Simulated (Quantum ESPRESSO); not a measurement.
# Converging the SCF threshold: MgH2 (Cmm2, 6 atoms in the cell)

```xyz
6
Lattice="4.5336 0.0000 0.0000 0.0000 4.5336 0.0000 0.0000 0.0000 3.0291" Properties=species:S:1:pos:R:3 pbc="T T T"
Mg     0.0000     0.0000     0.0500
Mg     2.2668     2.2668     1.5145
H      1.3782     1.3782     0.0000
H      3.6450     0.8886     1.5145
H      0.8886     3.6450     1.5145
H      3.1554     3.1554     0.0000
```

Method: PBE, GBRV 1.5 ultrasoft (PBE) pseudopotentials (plane waves; Quantum ESPRESSO).

Base settings: ecutwfc = 40 Ry; ecutrho = 200 Ry; occupations = smearing; smearing = fermi-dirac; degauss = 0.000734986 Ry; potentials = {Mg: mg_pbe_v1.4.uspp.F.UPF, H: h_pbe_v1.4.uspp.F.UPF}; K_POINTS = automatic 3 3 5 0 0 0; conv_thr = 1e-10 Ry.

The mesh stays at the base's, so the ladder's end is converged at best in this setting alone.

Only quantities that move along the ladder and can be compared are tabulated.

The count of work is k-points × plane waves × bands × iterations; it is no time. 

The starting cell has typed, rounded lattice constants, without a prior relaxation at this level. Its lattice was rescaled by up to half a per cent. One atom was moved a little off its site on purpose.

Steps (conv_thr): 0.0073 Ry; 0.00073 Ry; 7.3e-05 Ry; 7.3e-06 Ry; 7.3e-07 Ry; 7.3e-08 Ry; 7.3e-09 Ry; 7.3e-10 Ry; 1e-10 Ry; 7.3e-12 Ry; 7.3e-14 Ry.

Q: What is the coarsest conv_thr that holds the forces within 0.005 eV/Å of the last step, with all finer ones?

A: 7.3e-05 Ry, at 0.36 of the last step's count of work; the step before is off by 0.018 eV/Å.

Q: What is the coarsest conv_thr that holds the pressure within 0.2 GPa of the last step, with all finer ones?

A: 7.3e-08 Ry; the step before is off by 0.25 GPa.

| conv_thr | pressure (GPa) | largest difference of a force vector from the last step's (eV/Å) | count of work / last |
|---|---|---|---|
| 0.0073 Ry | -2.63 | 0.018 | 0.27 |
| 0.00073 Ry | -2.63 | 0.018 | 0.27 |
| 7.3e-05 Ry | -1.01 | 0.004 | 0.36 |
| 7.3e-06 Ry | -0.34 | 0.000 | 0.45 |
| 7.3e-07 Ry | -0.34 | 0.000 | 0.45 |
| 7.3e-08 Ry | -0.72 | 0.000 | 0.55 |
| 7.3e-09 Ry | -0.59 | 0.000 | 0.64 |
| 7.3e-10 Ry | -0.59 | 0.000 | 0.64 |
| 1e-10 Ry | -0.59 | 0.000 | 0.73 |
| 7.3e-12 Ry | -0.59 | 0.000 | 0.82 |
| 7.3e-14 Ry | -0.59 | 0.000 | 1.0 |

Two neighbours can agree and both be off: 0.0073 Ry and 0.00073 Ry differ by 0.00 GPa in the pressure, yet lie about 2.0 GPa from the last step.
